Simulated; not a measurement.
## Be, point defects

Take a 16-atom supercell of Be in the hcp (Mg type) structure (space group P6_3/mmc, No. 194; a = 2.2647 Å, c = 3.5612 Å) at its relaxed geometry as the base.

One neutral defect a cell, atoms relaxed at fixed cell.

The values are results of PBE (plane waves to 420 eV, PAW, no SOC), not measurements.

```tsv
change	pressure	largest displacement of a host atom from its site in the perfect cell
perfect supercell	0.0 GPa	–
Ca on a Be site	___	___
Sr on a Be site	34.8 GPa	___
Be vacancy	-1.6 GPa	___
Be interstitial (started 1.58 Å from the nearest host atom)	14.1 GPa	1.04 Å
Be interstitial (started 1.34 Å from the nearest host atom), symmetric start	18.0 GPa	0.96 Å
```

Question: What belongs in the blanks?

Answer: 
- Ca on a Be site, pressure: 27.0 GPa
- Ca on a Be site, largest displacement of a host atom from its site in the perfect cell: 0.61 Å
- Sr on a Be site, largest displacement of a host atom from its site in the perfect cell: 1.44 Å
- Be vacancy, largest displacement of a host atom from its site in the perfect cell: 0.04 Å

The cell is small, so the values are those of an ordered compound at a high defect concentration; dilute-limit values will differ. Defects with a symmetric start kept the site's symmetry and may sit on a saddle; the others started slightly shaken.

The program is a first-principles code.
